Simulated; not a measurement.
Thickness series in AlN

The parent structure is AlN in the zinc blende structure (space group F-43m, No. 216; a = 4.4032 Å). Axes: x, y, z lie along the cube axes.

Free-standing slabs (2 atom(s) a layer) normal to [110] with 15 Å of vacuum; in-plane cell held at bulk.

Computed with Kohn–Sham DFT with the PBE functional, run with PAW and 420 eV plane waves, scalar-relativistic without spin-orbit coupling.

Candidates:
(a) 6 layers
(b) 1 layer
(c) 2 layers
(d) 7 layers
(e) 3 layers

Base values:

| Property | Value |
|---|---|
| Band gap | 3.31 eV |

Order them by band gap, lowest first.

(b) 1 layer (1.21 eV), (e) 3 layers (1.59 eV), (d) 7 layers (2.53 eV), (a) 6 layers (2.57 eV), (c) 2 layers (2.86 eV)

Whether these cells are dynamically stable was not tested. This is not the structure that AlN has at room temperature and ambient pressure.
